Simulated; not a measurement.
AlSb (zinc blende), cell Al32Sb32, begun in the crystal structure [in the run: it stayed crystalline; mean temperature 944 K (target 1000 K); density 4.01 g/cm³, volume +6 % from the start crystal's], 1000 K. 24 frames were taken from MD with PBE and computed both with PBE and with ASE with the machine-learned potential CHGNet 0.3.0.

```
Item                                              Result
-----------------  -------------------------------------
plane-wave cutoff                                 420 eV
k-points                                          Γ only
Fermi-Dirac width                               0.086 eV
spin               not polarised; no spin-orbit coupling
```

Preparation at the same level, by Langevin dynamics: warm 0.08 ps from 2000 K down to 1000 K; settle 1.67 ps at 1000 K, volume free; hold 0.31 ps at 1000 K. A crystal that survives a few picoseconds in a small periodic cell needn't be the stable phase at this temperature. On the run's last frame a denser k-mesh moved the forces by 0.033 eV/Å rms, the static pressure by -0.18 GPa and the free energy by -71 meV/atom, which is about how far such values are converged. Warnings of the run: stress scf threshold loose, symmetry auto disabled.

Q: Estimate the errors of the potential against DFT for these frames.

A: 
The rms force component in DFT is 0.79 eV/Å and the rms force difference, CHGNet less DFT is 0.265 eV/Å. The relative force difference is 34 %, the slope of CHGNet against DFT forces comes out as 0.73 and the rms difference of relative energies comes out as 3.5 meV/atom. The spread of DFT energies over the frames comes out as 7.3 meV/atom and the static pressure, CHGNet less DFT is -0.37 GPa. The force difference by element is Al 0.273, Sb 0.257 eV/Å.
Forces are off by 34 % of their rms size; a slope under 1 means that the potential is too soft. The potential was trained on another code's PBE and PBE+U relaxation paths of database crystals (MPtrj), so part of the difference is that of settings: a denser k-mesh moves the DFT forces of one frame by 0.033 eV/Å rms and its pressure by -0.18 GPa.
